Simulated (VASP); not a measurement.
Lattice constant a of rock-salt oxides and chalcogenides of divalent metals: PBEsol against PBE

VASP (plane waves, PAW); cells keep the symmetry of their structure type. Static lattice, each level at its own minimum.

Here x stands for PBE a and y for PBEsol less PBE.

| solid | PBE a (Å) | PBEsol less PBE (Å) | cut-off (eV) |
|---|---|---|---|
| MgO | 4.249 | ? | 520 |
| CdO | 4.784 | -0.076 | 520 |
| CaO | 4.842 | -0.063 | 520 |
| MgS | 5.224 | -0.045 | 520 |
| BaO | 5.617 | -0.081 | 520 |
| SnTe | 6.407 | -0.121 | 520 |

Fit y of the 5 rows that show it with a straight line. With u = x - 5.4, the rows have u = -0.6160, -0.5580, -0.1760, 0.2170, 1.0070. Means: u -0.025200, y -0.0772. About the means, the sum of products is -0.059261 and the sum of squares of u is 1.7798; the slope is their ratio. Least squares gives y = -0.0780 - 0.03330·u. Residuals (row less fit): -0.0185, -0.0036, 0.0271, 0.0042, -0.0095; standard error 0.0200 (degrees of freedom: 3). The slope is -0.0333 with a standard error of 0.015.

**Question.** Predict the withheld y at x = 4.249 from the fit, and compare with the calculation.

**Answer.** u = -1.1510, so y = -0.0780 - 0.03330 × (-1.1510) = -0.0397 Å. The calculation gives -0.037 Å, 0.0027 Å above the prediction (3.2 % of the range of y in the table). The row lies outside the fitted rows, so this is an extrapolation. From the scatter of the fitted rows alone, a prediction at this place has a standard error of 0.0277 Å, so the miss is 0.1 times that.

SnTe stands in this structure, which distorts at low temperature. The rows are a random draw from the solids of this series computed here; series whose standard error about the line passes 12 to 30 % of the range of y, or with no trend, aren't shown in this form.
